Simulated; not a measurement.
Start from SnS2 in the CdI2 type structure (space group P-3m1, No. 164; a = 3.669 Å, c = 5.808 Å; layered, stacked along the Cartesian z axis). Axes: x lies along a and z along c of the hexagonal cell.

Levels (PAW, earlier PAW set): PBE-D3(BJ) (420 eV, spin-orbit coupling left out); r2SCAN (500 eV, no spin-orbit coupling).

Its gap is 1.27 eV with PBE-D3(BJ) and 1.58 eV with r2SCAN.

Modification: biaxial strain +1.78 %, plane normal [001], relaxed out of plane (Cartesian); in-plane vectors clamped, the third vector and the atoms free.

With PBE-D3(BJ) the gap becomes 1.05 eV.

If the r2SCAN correction stayed the same, what would the r2SCAN gap be, and what does the r2SCAN run give?

A rigid correction of +0.31 eV gives 1.36 eV. The r2SCAN run gives 1.34 eV, so the two effects roughly add.

Single points use the geometry relaxed with PBE-D3(BJ). No phonon test of stability was made.
